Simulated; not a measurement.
Base system: SnS2 in the CdI2 type structure (space group P-3m1, No. 164; a = 3.669 Å, c = 5.806 Å; layered, stacked along the Cartesian z axis). Axes: x lies along a and z along c of the hexagonal cell.

Perturbation: uniaxial strain ε_xx = −4.37 %, all other strain components held at zero, atoms relaxed at fixed cell.

Levels (PAW): PBE-D3(BJ) (420 eV, no SOC); HSE06 (420 eV, scalar-relativistic without spin-orbit coupling).

The geometry is relaxed with PBE-D3(BJ).

| Quantity | Value |
|---|---|
| PBE-D3(BJ) band gap | 1.16 eV |

Predict the band gap from HSE06.

The band gap increases by 0.79 eV (1.16 eV → 1.95 eV).

Single points use the geometry relaxed with PBE-D3(BJ). HSE06 was sampled on its mesh, a few special points and the semilocal edge points, so its gap is an upper bound. Whether these cells are dynamically stable was not tested.
